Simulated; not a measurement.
Consider a 20-atom cell of Sr(Ti,Sn)O3 started in the perovskite structure, site fractions Ti 0.750, Sn 0.250, short-range order -0.33 in the first shell of the mixed sites (0 is random, a negative value favours unlike neighbours), space group P1 at the end. Its start:

```
CELL_PARAMETERS angstrom
      3.98699     3.98517     0.00343
     -3.98251     3.98069    -0.00001
      0.00344     0.00340     8.01909
ATOMIC_POSITIONS crystal
  Sr 0.00396 0.99130 0.99788
  Sr 0.00075 0.99900 0.51203
  Sr 0.50008 0.49215 0.99860
  Sr 0.50221 0.49904 0.50984
  Ti 0.49759 0.00291 0.26321
  Ti 0.50639 0.98980 0.76035
  Sn 0.99964 0.50189 0.24923
  Ti 0.00461 0.48976 0.75021
  O  0.53910 0.99474 0.99036
  O  0.45825 0.01706 0.49451
  O  0.95743 0.52190 0.99021
  O  0.04020 0.49240 0.50534
  O  0.28254 0.73401 0.22896
  O  0.24710 0.76100 0.75929
  O  0.71272 0.27668 0.26061
  O  0.74821 0.25810 0.73286
  O  0.22990 0.22099 0.21663
  O  0.24710 0.25968 0.77143
  O  0.76955 0.78778 0.27484
  O  0.74407 0.75872 0.72114
```

All values below come from PBE (plane waves to 420 eV, PAW). Scalar-relativistic, without spin–orbit coupling; the runs are not spin-polarised. Its k-point mesh 4×4×3, Fermi–Dirac width 0.01 eV.

Task: Predict the alloy's volume, bond lengths and gap.

Result: 
- volume per atom = 12.66 Å³
- O–Sr bonds = 2.800 Å on average, from 2.537 to 3.169 (45)
- Sr–Ti bonds = 3.442 Å on average, from 3.337 to 3.595 (24)
- O–Ti bonds = 1.989 Å on average, from 1.850 to 2.199 (18)
- Sn–Sr bonds = 3.483 Å on average, from 3.404 to 3.522 (8)
- check of the structure type = not passed: over a tenth of the atoms count other neighbours than the ideal type within 1.2 times their shortest bond (scaled by covalent radii), so no mixing enthalpy is given
- PBE gap over the mesh and listed points off it = 2.45 eV
